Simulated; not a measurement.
Functionals compared on a constructed model of the (0001) surface of hcp Co, ferromagnetic, a pseudomorphic layer of Mn in the host's stacking (bottom of the slab: a bare face, its two planes held), in the program (plane waves, PAW). The structure was relaxed with PBE; the other rows are single points on it. Cutoff 420 eV.

Slab: 7 atoms, 12.4 Å thick at the start with caps and adatoms (thin: gaps and levels are the slab's own); k 17x17x1, smearing 0.1 eV, dipole-corrected; 2 atoms held, the rest relaxed; held to the start's symmetry, so lower structures may exist; spin-polarised, ending with about 8.4 μB a cell, the Mn moment small (about 0.8 μB) and antiparallel to those of Co although it was started large and parallel, so another magnetic state may lie lower; orders that need a larger cell were not tried, no spin-orbit, no U. In PBE it is, or lies within 0.01 eV a 1x1 cell of, the lowest of the 2 structures of its composition computed so far; subsurface sites and larger cells were not tried. These notes are the PBE run's.

```
functional  work function of the top face (eV)  magnetic moment of the cell (μB)  rough cost of the single point
----------  ----------------------------------  --------------------------------  ------------------------------
PBE                                       5.25                              8.42                               –
RPBE                                       ___                              8.37    very roughly 90 core-seconds
```

Q: Complete the blanks.

A: 
- RPBE, work function of the top face (eV): 5.10

The program is a first-principles code.
